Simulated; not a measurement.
Consider a (001) superlattice of 3 layers of MgO and 15 of ZnO (both in the rock salt type), in-plane lattice that of ZnO; the cell holds Mg3O18Zn15 (ZnO held in this type, which need not be the stable form).

Computed with PBE (plane waves to 420 eV, PAW). Scalar-relativistic, without spin–orbit coupling; PBE gaps are too small against experiment. Its k-point mesh 8×8×1, Fermi–Dirac width 0.01 eV.

Problem. Predict its period and gap.

Solution. 
```
Item                                                                                   Result
----------------------------------------------------------------------  ---------------------
period                                                                                38.77 Å
in-plane lattice vector                                                               3.062 Å
strain of bulk MgO held on this lattice, in plane and along the normal  +1.80 %, then -1.14 %
PBE gap of the superlattice over the mesh and listed points off it                    0.89 eV
```
